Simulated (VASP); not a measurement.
ZnSe: energy against the displacement of an atom

ZnSe (zinc blende, F-43m, 21.630 Å³/atom and stress up to 0.15 GPa in the relaxed cell, cube axes along x, y and z) under a displacement u of the Se atom at (1.393, 1.393, 1.393) Å, one of the 2 atoms in the cell, and of all its periodic images, along (0, 0, 1). LDA in VASP (plane waves, PAW), 480 eV, 10×10×10 Γ-centred mesh, Gaussian smearing 0.05 eV; the cell and the other atoms are held. Against the start cell, which lies near the measured one, the relaxed cell differs by -5.1 % in volume; the values below rest on it.

Here q stands for square of the displacement and y for E less E0.

| square of the displacement (Å²) | E less E0 (meV/cell) |
|---|---|
| 0.0000 | 0.0 |
| 0.0004 | 1.3 |
| 0.0016 | 5.0 |
| 0.0049 | 15.4 |
| 0.0324 | ? |

**Question.** Fit y against q with a straight line, and predict the withheld value at q = 0.0324.

**Answer.** Means: q 0.0017250, y 5.42. About the means, the sum of products is 0.046547 and the sum of squares of q is 1.4827e-5; the slope is their ratio. Least squares gives y = 0.01 + 3139·q. Residuals (row less fit): -0.01, 0.03, -0.03, 0.01; standard error 0.03 (degrees of freedom: 2). By symmetry the energy is the same for u and −u. Twice the slope is the force constant of this zone-centre displacement, 6.28 ± 0.02 eV/Å². At the withheld row, y = 0.01 + 3139 × 0.0324 = 101.71 meV/cell. The calculation gives 101.3 meV/cell, 0.41 meV/cell below the prediction (0.4 % of the range of y in the table). The row lies outside the fitted rows, so this is an extrapolation. The scatter of the fitted rows lies at the last printed digit.

A polynomial of degree 2 through the 6 other runs of the series gives 101.3 there, so most of the miss is curvature that the fit leaves out. Rows are the converged runs of the series near zero and its far end, less any whose ions stayed unrelaxed beside relaxed ones; series whose fitted rows scatter by over a few per cent of the range, as at a crossing or softening among them, aren't shown in this form. Most that stay on the fit to the last digits aren't either.
